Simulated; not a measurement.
# Bi2Se3 with two functionals, two layers a cell, second turned by 180° and shifted by a/√3 one way, start P6_3mc

Take Bi₂Se₃ in the Bi2Te3 type structure (space group R-3m, No. 166; a = 4.144 Å, c = 28.445 Å (hexagonal axes)) as the base.

(Cell as relaxed with PBE-D3(BJ).)

Levels (PAW, earlier PAW set): PBE-D3(BJ) (420 eV, without spin-orbit coupling); r2SCAN+rVV10 (500 eV, spin-orbit coupling left out).

Each level relaxes its own structure.

```csv
base,PBE-D3(BJ),r2SCAN+rVV10
volume per atom,28.21 Å³,29.03 Å³
lattice parameter a,4.144 Å,4.145 Å
band gap,0.16 eV,0.60 eV
```

Modification: the layers are restacked (two layers a cell, second turned by 180° and shifted by a/√3 one way, start P6_3mc; a/√3 is a third of the long diagonal of a hexagonal layer's cell, and shifts in brackets are in units of the in-plane vectors) and relaxed.

```tsv
quantity	PBE-D3(BJ)	r2SCAN+rVV10
shift of the gap caused by the change	+0.12 eV	…
band gap	0.28 eV	…
energy relative to the base (σ→0)	+4 meV/atom	…
gap character (in this cell's own zone, which can be folded)	direct at Γ	…
volume per atom	28.55 Å³	…
```

Question: Given the PBE-D3(BJ) results, estimate those of r2SCAN+rVV10.

Answer: 
- shift of the gap caused by the change, r2SCAN+rVV10: +0.07 eV
- band gap, r2SCAN+rVV10: 0.67 eV
- energy relative to the base (σ→0), r2SCAN+rVV10: +1 meV/atom
- gap character (in this cell's own zone, which can be folded), r2SCAN+rVV10: direct at Γ
- volume per atom, r2SCAN+rVV10: 29.22 Å³

PBE-D3(BJ)'s shift of the gap caused by the change lies 0.05 eV above r2SCAN+rVV10's; PBE-D3(BJ)'s band gap lies 0.383 eV below r2SCAN+rVV10's; PBE-D3(BJ)'s energy relative to the base lies 3 meV/atom above r2SCAN+rVV10's; PBE-D3(BJ)'s volume per atom lies 0.679 Å³ below r2SCAN+rVV10's (2.3 %); the two agree on the gap character. Neither level is exact; r2SCAN+rVV10 is the comparison here, not a measurement.

Spin-orbit coupling, left out here, inverts the band edges of Bi2Se3 at Γ and makes it a topological insulator, so these gaps and their shifts aren't to be set against measured ones. Stability against distortions was not tested. Bi2Se3 is in fact a narrow-gap semiconductor. Labels are those of the standard path for the cell's own space group.
